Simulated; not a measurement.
# Response to strain in Mg2Si

Start from Mg2Si (space group Fm-3m, No. 225; a = 6.338 Å). Axes: x, y, z lie along the cube axes.

Strains are applied to the cell and any free atomic positions relax; under biaxial strain the out-of-plane vector relaxes too; under stress the whole cell relaxes.

Calculations: r2SCAN (PAW; 500 eV plane waves; no SOC).

Notes on the quantities. energy relative to the base: free energy F; pressure: mean of the normal stresses, compression positive.

```csv
variant,band gap,smallest direct gap,energy relative to the base,pressure,volume per atom
base,0.45 eV,2.48 eV,0 meV/atom,0.0 kbar,21.22 Å³
"biaxial strain −3.83 %, plane normal [001], relaxed out of plane",0.20 eV,2.35 eV,+30 meV/atom,41.7 kbar,19.92 Å³
"biaxial strain −2.74 %, plane normal [111], relaxed out of plane",0.25 eV,2.23 eV,+15 meV/atom,28.8 kbar,20.30 Å³
"biaxial strain −1.08 %, plane normal [111], relaxed out of plane",0.38 eV,2.42 eV,+2.2 meV/atom,10.6 kbar,20.85 Å³
isotropic strain −0.74 %,0.42 eV,2.49 eV,+2.0 meV/atom,13.6 kbar,20.75 Å³
isotropic strain +3.99 %,0.56 eV,1.77 eV,+49 meV/atom,-54.0 kbar,23.86 Å³
isotropic strain +5.93 %,0.50 eV,1.44 eV,+103 meV/atom,-71.0 kbar,25.22 Å³
uniaxial strain ε_xx = +2.38 %,0.40 eV,2.28 eV,+4.6 meV/atom,-13.0 kbar,21.72 Å³
"uniaxial stress, 5 GPa tension along x",(withheld),(withheld),+15 meV/atom,–,(withheld)
tensor shear ε_xy = +0.32 %,0.42 eV,2.45 eV,+0.1 meV/atom,0.1 kbar,21.22 Å³
```

Problem. What belongs in the blanks?

Solution. 
- uniaxial stress, 5 GPa tension along x, band gap: 0.33 eV
- uniaxial stress, 5 GPa tension along x, smallest direct gap: 2.06 eV
- uniaxial stress, 5 GPa tension along x, volume per atom: 21.88 Å³

Stability under load was not tested beyond the relaxation. A zero or small gap of Mg2Si under biaxial strain −3.83 %, plane normal [001], relaxed out of plane and Mg2Si under biaxial strain −2.74 %, plane normal [111], relaxed out of plane can be the functional's error rather than a property of the material.
